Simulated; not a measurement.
**Si/AlAs (001) superlattice on Si, mixed-anion interfaces in a 2x1 pattern**

A (001) superlattice of 6 double layers of Si and 6 of AlAs (both in the zinc blende type), in-plane lattice that of Si; at each interface one plane, on the anion sites of AlAs, holds As and Si half and half, in a 2x1 pattern; the cell holds As12Si24Al12.

Computed with PBE (plane waves to 420 eV, PAW). Spin–orbit coupling is left out; PBE gaps are too small against experiment. Its k-point mesh 3×6×1, Fermi–Dirac width 0.01 eV.

| Quantity | Value |
|---|---|
| period | 34.31 Å |
| in-plane lattice vector | 7.738 Å |
| strain of bulk AlAs held on this lattice, in plane and along the normal | -4.49 %, then +4.05 % |
| PBE gap of the superlattice over the mesh and listed points off it | under 0.05 eV, though PBE leaves both bulks open (Si 0.60 eV, AlAs strained to Si 1.12 eV); the highest filled state at Γ sits on about 4 of the 48 atoms, mostly Si and Al |
| slope of the mean potential energy in Si | -0.6 MV/cm × e |
| slope of the mean potential energy in AlAs | +0.8 MV/cm × e |

```
CELL_PARAMETERS angstrom
      7.73808     0.00000     0.00000
      0.00000     3.86904     0.00000
      0.00000     0.00000    34.30841
ATOMIC_POSITIONS crystal
  As 0.25000 0.00000 0.99976
  Si 0.75000 0.00000 0.00209
  Si 0.25000 0.50000 0.04253
  Si 0.75000 0.50000 0.04079
  Si 0.99685 0.50000 0.08119
  Si 0.50315 0.50000 0.08119
  Si 0.00214 0.00000 0.12098
  Si 0.49786 0.00000 0.12098
  Si 0.25000 0.00000 0.16119
  Si 0.75000 0.00000 0.16026
  Si 0.25000 0.50000 0.20090
  Si 0.75000 0.50000 0.20010
  Si 0.99877 0.50000 0.24024
  Si 0.50123 0.50000 0.24024
  Si 0.99878 0.00000 0.27997
  Si 0.50122 0.00000 0.27997
  Si 0.25000 0.00000 0.31927
  Si 0.75000 0.00000 0.32020
  Si 0.25000 0.50000 0.35885
  Si 0.75000 0.50000 0.36006
  Si 0.00275 0.50000 0.39923
  Si 0.49725 0.50000 0.39923
  Si 0.99300 0.00000 0.43878
  Si 0.50700 0.00000 0.43878
  As 0.25000 0.00000 0.47933
  Si 0.75000 0.00000 0.48008
  Al 0.25000 0.50000 0.52430
  Al 0.75000 0.50000 0.52223
  As 0.99840 0.50000 0.56661
  As 0.50160 0.50000 0.56661
  Al 0.00184 0.00000 0.61014
  Al 0.49816 0.00000 0.61014
  As 0.25000 0.00000 0.65392
  As 0.75000 0.00000 0.65306
  Al 0.25000 0.50000 0.69734
  Al 0.75000 0.50000 0.69662
  As 0.99887 0.50000 0.74033
  As 0.50113 0.50000 0.74033
  Al 0.99873 0.00000 0.78380
  Al 0.50127 0.00000 0.78380
  As 0.25000 0.00000 0.82670
  As 0.75000 0.00000 0.82761
  Al 0.25000 0.50000 0.87006
  Al 0.75000 0.50000 0.87121
  As 0.00273 0.50000 0.91402
  As 0.49727 0.50000 0.91402
  Al 0.98958 0.00000 0.95749
  Al 0.51042 0.00000 0.95749
```
